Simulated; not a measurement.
Start from Rh in the fcc (Cu type) structure (space group Fm-3m, No. 225; a = 3.832 Å; relaxed with 0.1 eV smearing). Axes: x, y, z lie along the cube axes.

Calculations: PBE (PAW, no spin-orbit coupling), earlier PAW set.

It is then changed as follows: biaxial strain +4.57 %, plane normal [111], relaxed out of plane (Cartesian); in-plane vectors clamped, the third vector and the atoms free.

Q: What happens to the energy relative to the base?

A: The energy rises by 85 meV/atom.

Q: What does the calculation give for the ratio −ε⊥/ε∥ after the change?

A: The ratio −ε⊥/ε∥ amounts to 0.52.

Stability against distortions was not tested. All final runs are without spin polarisation. Rh lies near a magnetic instability that expansion can trigger; it was not tested.
